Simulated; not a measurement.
A structure of (HgSe)6/(HgTe)6 zinc blende (001) superlattice on HgTe off equilibrium:

```yaml
crystal:
  lattice:
    - [4.70478, 0.00000, 0.00000]
    - [0.00000, 4.70478, 0.00000]
    - [0.00000, 0.00000, 37.94307]
  atoms:
    - { symbol: Hg, position: [0.00000, 0.00000, 0.00000] }
    - { symbol: Se, position: [0.50000, 0.00000, 0.03954] }
    - { symbol: Hg, position: [0.50000, 0.50000, 0.07909] }
    - { symbol: Se, position: [0.00000, 0.50000, 0.11863] }
    - { symbol: Hg, position: [0.00000, 0.00000, 0.15817] }
    - { symbol: Se, position: [0.50000, 0.00000, 0.19771] }
    - { symbol: Hg, position: [0.50000, 0.50000, 0.23726] }
    - { symbol: Se, position: [0.00000, 0.50000, 0.27680] }
    - { symbol: Hg, position: [0.00000, 0.00000, 0.31634] }
    - { symbol: Se, position: [0.50000, 0.00000, 0.35589] }
    - { symbol: Hg, position: [0.50000, 0.50000, 0.39543] }
    - { symbol: Se, position: [0.00000, 0.50000, 0.43497] }
    - { symbol: Hg, position: [0.00000, 0.00000, 0.47451] }
    - { symbol: Te, position: [0.50000, 0.00000, 0.51831] }
    - { symbol: Hg, position: [0.50000, 0.50000, 0.56210] }
    - { symbol: Te, position: [0.00000, 0.50000, 0.60589] }
    - { symbol: Hg, position: [0.00000, 0.00000, 0.64968] }
    - { symbol: Te, position: [0.50000, 0.00000, 0.69347] }
    - { symbol: Hg, position: [0.50000, 0.50000, 0.73726] }
    - { symbol: Te, position: [0.00000, 0.50000, 0.78105] }
    - { symbol: Hg, position: [0.00000, 0.00000, 0.82484] }
    - { symbol: Te, position: [0.50000, 0.00000, 0.86863] }
    - { symbol: Hg, position: [0.50000, 0.50000, 0.91242] }
    - { symbol: Te, position: [0.00000, 0.50000, 0.95621] }
```

Method: PBE (plane waves to 420 eV, PAW). No spin–orbit coupling. Its k-point mesh 7×7×1, Fermi–Dirac width 0.01 eV.

Question: What forces act on the atoms (eV/Å, in the order given), and what is the pressure?

Answer: 
```tsv
atom	Fx	Fy	Fz
Hg1	0.000	0.000	0.110
Se2	0.000	0.000	0.047
Hg3	0.000	0.000	0.033
Se4	0.000	0.000	-0.009
Hg5	0.000	0.000	0.006
Se6	0.000	0.000	-0.002
Hg7	0.000	0.000	0.000
Se8	0.000	0.000	0.002
Hg9	0.000	0.000	-0.006
Se10	0.000	0.000	0.009
Hg11	0.000	0.000	-0.033
Se12	0.000	0.000	-0.047
Hg13	0.000	0.000	-0.110
Te14	0.000	0.000	-0.041
Hg15	0.000	0.000	-0.031
Te16	0.000	0.000	0.006
Hg17	0.000	0.000	-0.006
Te18	0.000	0.000	0.002
Hg19	0.000	0.000	0.000
Te20	0.000	0.000	-0.002
Hg21	0.000	0.000	0.006
Te22	0.000	0.000	-0.006
Hg23	0.000	0.000	0.031
Te24	0.000	0.000	0.041
```

Pressure: -1.37 GPa.
